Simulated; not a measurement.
Start from Ru in the diamond structure (space group Fd-3m, No. 227; a = 5.456 Å; a hypothetical phase, not in the database extracts checked; relaxed with 0.1 eV smearing). Axes: x, y, z lie along the cube axes.

All numbers come from PBE, scalar-relativistic without spin-orbit coupling.

Before the change:

* **Pressure**: 0.0 GPa
* **Band gap**: zero

The change: strain tensor (xx, yy, zz, yz, xz, xy) = (−0.14, −0.13, +1.33, +2.48, −1.30, −0.24) %; the atoms relax in the strained cell.

Task: What happens to the pressure, largest internal atomic displacement, band gap and energy relative to the base?

Result: The pressure (mean of the normal stresses, compression positive) goes from zero to -1.9 GPa; the largest internal atomic displacement comes out as 0.028 Å; the band gap remains zero; the energy (the electronic free energy at 0.1 eV Fermi-Dirac smearing, not extrapolated to zero smearing) increases by about 1 meV/atom.

Stability against distortions was not tested. The final runs are not spin-polarised.
